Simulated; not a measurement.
Consider InAs in the zinc blende structure (space group F-43m, No. 216; a = 6.1096 Å). Axes: x, y, z lie along the cube axes.

Calculations: r2SCAN/PAW, without spin-orbit coupling.

Base values:

- Valley order = Γ 0.08 eV; L along ⟨111⟩ 1.25 eV
- Pressure = 0.0 GPa

Perturbation: biaxial strain +1.00 %, plane normal [001], relaxed out of plane (Cartesian); in-plane vectors clamped, the third vector and the atoms free.

**Question.** What happens to the valley order, pressure and energy relative to the base?

**Answer.** The valley order (the lowest conduction-band minima on the path, energy above the VBM, named in the base's zone) changes from Γ 0.08 eV; L along ⟨111⟩ 1.25 eV to Γ 0.04 eV; L along ⟨111⟩ (all four valleys still equivalent) 1.19 eV; the pressure (mean of the normal stresses, compression positive) goes from zero to -0.5 GPa; the energy goes up by 1.4 meV/atom.

The levels and masses belong to the bands next to the band gap. No phonon test of stability was made. The final runs are not spin-polarised. The strained crystal's gap at Γ, 0.04 eV, is smaller than the width of the smearing (0.05 eV).
